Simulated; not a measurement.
Consider this model of amorphous Si48N72 on silicon (001). Atoms 1 to 72 are the crystal's; the lateral cell is the crystal's, and c was relaxed.

```
N3Si5
1.0
   10.94000     0.00000     0.00000
    0.00000    10.94000     0.00000
    0.00000     0.00000    24.77340
Si N
120 72
Direct
  0.98251   0.01327   0.99044
  0.21685   0.16081   0.98418
  0.99679   0.53131   0.01136
  0.30094   0.74160   0.02090
  0.53133   0.96828   0.00121
  0.78437   0.23518   0.99024
  0.56869   0.46401   0.01577
  0.83938   0.76989   0.98711
  0.14701   0.15062   0.08088
  0.32094   0.38326   0.05215
  0.12821   0.64884   0.06496
  0.40165   0.89114   0.06848
  0.63007   0.13107   0.04939
  0.88879   0.37001   0.05694
  0.65907   0.63119   0.07070
  0.85486   0.85302   0.08010
  0.99966   0.26219   0.12644
  0.26578   0.00438   0.12461
  0.00666   0.75485   0.12804
  0.23892   0.51027   0.12031
  0.52719   0.26161   0.11034
  0.74460   0.01366   0.11692
  0.51026   0.74748   0.12082
  0.77157   0.49109   0.12130
  0.12449   0.38731   0.18150
  0.38687   0.14470   0.17261
  0.13136   0.88628   0.17793
  0.37999   0.62357   0.17303
  0.63804   0.37272   0.17547
  0.87390   0.12621   0.17587
  0.62900   0.88216   0.17588
  0.88589   0.62006   0.17808
  0.99621   0.00100   0.23272
  0.25059   0.25275   0.23300
  0.00104   0.50808   0.23774
  0.25713   0.75559   0.22692
  0.50643   0.01513   0.23036
  0.75327   0.24685   0.23361
  0.50435   0.49667   0.22838
  0.75293   0.74674   0.22838
  0.11192   0.12898   0.29047
  0.38442   0.37325   0.28703
  0.13296   0.63999   0.28408
  0.37353   0.88905   0.28063
  0.63021   0.12671   0.29235
  0.86850   0.38057   0.28704
  0.62346   0.62629   0.28421
  0.87619   0.86450   0.28565
  0.99350   0.27206   0.34592
  0.25010   0.00671   0.34024
  0.01319   0.75856   0.34368
  0.25435   0.50852   0.33336
  0.51137   0.25901   0.34981
  0.74233   0.97656   0.34188
  0.49060   0.75399   0.33352
  0.74170   0.50062   0.34363
  0.12357   0.40539   0.39082
  0.35997   0.14530   0.39487
  0.14597   0.87670   0.40107
  0.36350   0.63491   0.38921
  0.62655   0.39042   0.41323
  0.90324   0.06096   0.38775
  0.56547   0.90422   0.38958
  0.90660   0.59726   0.38618
  0.05927   0.03187   0.45230
  0.23681   0.27601   0.44895
  0.99407   0.47263   0.49045
  0.20070   0.70004   0.44403
  0.46335   0.02635   0.45754
  0.79851   0.25543   0.45195
  0.46012   0.53245   0.45719
  0.81939   0.69220   0.45980
  0.23519   0.48232   0.78355
  0.83958   0.97468   0.50268
  0.16899   0.72047   0.83403
  0.57250   0.79673   0.79326
  0.19718   0.40019   0.94549
  0.02716   0.19205   0.52534
  0.34403   0.23384   0.77320
  0.65699   0.09825   0.53364
  0.84264   0.99561   0.91854
  0.98961   0.60124   0.91410
  0.17264   0.22712   0.71493
  0.14137   0.14639   0.60372
  0.68251   0.79458   0.55111
  0.21393   0.99935   0.78689
  0.60680   0.53461   0.71882
  0.84988   0.82629   0.77936
  0.06388   0.66499   0.63192
  0.59665   0.36045   0.92826
  0.74591   0.05585   0.80203
  0.96472   0.56500   0.80531
  0.40404   0.61862   0.79797
  0.35521   0.02328   0.95162
  0.96425   0.06754   0.72348
  0.40179   0.73115   0.59583
  0.43335   0.90486   0.69867
  0.67966   0.86377   0.87942
  0.52330   0.72629   0.48673
  0.61073   0.30741   0.62142
  0.78345   0.58229   0.62540
  0.40392   0.57826   0.99098
  0.28584   0.48353   0.51893
  0.92343   0.72068   0.54270
  0.11509   0.91425   0.68748
  0.60991   0.27244   0.74654
  0.39522   0.21409   0.54483
  0.27954   0.72895   0.70675
  0.11769   0.88585   0.89554
  0.78304   0.40340   0.86531
  0.82798   0.33936   0.76962
  0.38392   0.79501   0.89550
  0.30312   0.98152   0.60174
  0.34953   0.17624   0.88945
  0.44164   0.16893   0.65963
  0.94552   0.22276   0.65797
  0.21376   0.73275   0.53813
  0.87985   0.59095   0.71513
  0.82596   0.31301   0.58070
  0.48804   0.38717   0.84083
  0.48062   0.29822   0.78348
  0.00558   0.97728   0.92116
  0.69871   0.21729   0.57604
  0.75111   0.31593   0.92919
  0.13605   0.88514   0.82420
  0.89322   0.53593   0.86574
  0.27360   0.89733   0.73053
  0.24525   0.24749   0.04294
  0.53460   0.74507   0.55994
  0.52948   0.82759   0.86721
  0.75417   0.10988   0.47709
  0.10831   0.25759   0.65313
  0.30882   0.11981   0.82114
  0.30577   0.84509   0.56803
  0.30333   0.61173   0.56904
  0.49532   0.87223   0.45459
  0.13251   0.46023   0.51756
  0.92223   0.47013   0.75488
  0.85403   0.09899   0.97119
  0.30154   0.59972   0.74362
  0.40376   0.76098   0.66541
  0.89334   0.82343   0.48996
  0.73497   0.61656   0.69069
  0.54786   0.64445   0.77600
  0.32804   0.18603   0.70729
  0.67978   0.72913   0.48410
  0.06608   0.72791   0.57014
  0.32701   0.72541   0.83790
  0.28158   0.12154   0.57008
  0.77973   0.84664   0.93208
  0.92740   0.69995   0.76397
  0.75703   0.74526   0.04585
  0.21324   0.33556   0.76467
  0.94298   0.58037   0.64953
  0.71627   0.95131   0.54773
  0.06762   0.48168   0.94790
  0.88690   0.21972   0.39592
  0.45891   0.27114   0.60320
  0.15990   0.99869   0.63205
  0.46624   0.28806   0.89564
  0.12093   0.57545   0.81187
  0.43106   0.00942   0.64475
  0.11263   0.09860   0.75111
  0.90600   0.22869   0.72694
  0.30337   0.45313   0.98793
  0.93356   0.87966   0.01908
  0.90749   0.31703   0.51354
  0.27235   0.90656   0.91663
  0.99396   0.48086   0.41990
  0.62316   0.44651   0.86799
  0.13916   0.74530   0.67753
  0.73117   0.43209   0.60679
  0.21537   0.25347   0.92429
  0.90822   0.63419   0.97155
  0.47781   0.37275   0.06174
  0.97877   0.04008   0.51517
  0.58309   0.22373   0.68213
  0.37101   0.70710   0.95400
  0.68966   0.40593   0.74549
  0.79541   0.71772   0.58726
  0.73688   0.01670   0.86834
  0.36324   0.48213   0.82923
  0.33076   0.32407   0.50455
  0.89697   0.58960   0.50668
  0.50337   0.11061   0.51469
  0.12191   0.17576   0.46911
  0.72500   0.80415   0.81646
  0.86069   0.97830   0.76543
  0.53899   0.90712   0.74809
  0.09309   0.09588   0.01823
  0.70910   0.19344   0.78600
  0.08081   0.72586   0.89305
```

These are PBE, scalar-relativistic without spin-orbit coupling (plane waves to 420 eV, PAW) values and carry that method's errors.

The film was packed at random, melted and quenched on the CHGNet potential while the crystal's atoms were held, annealed with the faces free, and all was then relaxed with DFT. N atoms were pushed apart under 1.9 Å during the dynamics, to hinder bonds among them. The hot cell started wider than the set density and was brought back towards it in steps. It is the lowest in DFT energy of 4 quenches. It is a model cell: composition and starting density were chosen by hand. No dispersion term was used.

Bonds are counted up to Si-Si 2.60 Å, Si-N 2.20 Å, N-N 1.70 Å. Two cations that share two anions don't count as bonded, nor two that share one unless they lie closer than Si-Si 2.38 Å.

Question: Which bonds join crystal and film, and how many per nm² of interface (two interfaces a cell)?

Answer: Si-N: 47 (19.6 per nm²), Si-Si: 8 (3.3 per nm²).

Question: Give the coordination and bond lengths of the film's atoms.

Answer: 
```
Item                                                                                                                       Result
---------------------------------  ----------------------------------------------------------------------------------------------
Mean coordination of Si by anions  3.52 (1 with 1, 2 with 2, 16 with 3, 29 with 4); 20 close contacts or bonds to cations besides
Mean coordination of N                                                                       3.00 (2 with 2, 68 with 3, 2 with 4)
Mean Si-N bond                                                                                           1.771 Å (spread 0.070 Å)
Mean Si-Si bond                                                                                          2.397 Å (spread 0.099 Å)
Bond angle at Si                                                                                        mean 109.1°, spread 15.8°
Bond angle at N                                                                                         mean 116.5°, spread 19.7°
```
